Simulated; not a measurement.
The parent structure is FeCo in the CsCl type structure (space group Pm-3m, No. 221; ferromagnetic).

```xyz
2
Lattice="2.8450 0.0000 0.0000 0.0000 2.8450 0.0000 0.0000 0.0000 2.8450" Properties=species:S:1:pos:R:3 pbc="T T T"
Fe     0.0000     0.0000     0.0000
Co     1.4225     1.4225     1.4225
```

Cartesian axes are those of the cell as printed.

The values are results of DFT with PBE, PAW potentials and a 420 eV plane-wave cutoff, no spin-orbit coupling, earlier PAW set, not measurements.

Base values:

| Quantity | Result |
|---|---|
| Largest site moment | 2.81 μB |

One thing is altered: a free-standing slab of 3 layers (6 atoms, 2 a layer) is cut normal to [110], with 15 Å of vacuum and the in-plane cell held at bulk.

Q: What does the calculation give for the largest site moment after the change?

A: The largest site moment grows by 0.077 μB (2.81 μB → 2.88 μB).

Q: What does the calculation give for the excess energy per area of both faces after the change?

A: The excess energy per area of both faces (slab less bulk energy over the cell's area: twice a surface energy) is 4.7 J/m² (uncertain by up to 0.08 J/m²).

Other magnetic orders, which the real material may have, were not ruled out. The excess energy carries the mismatch between the slab's and the bulk's meshes. No phonon test of stability was made.
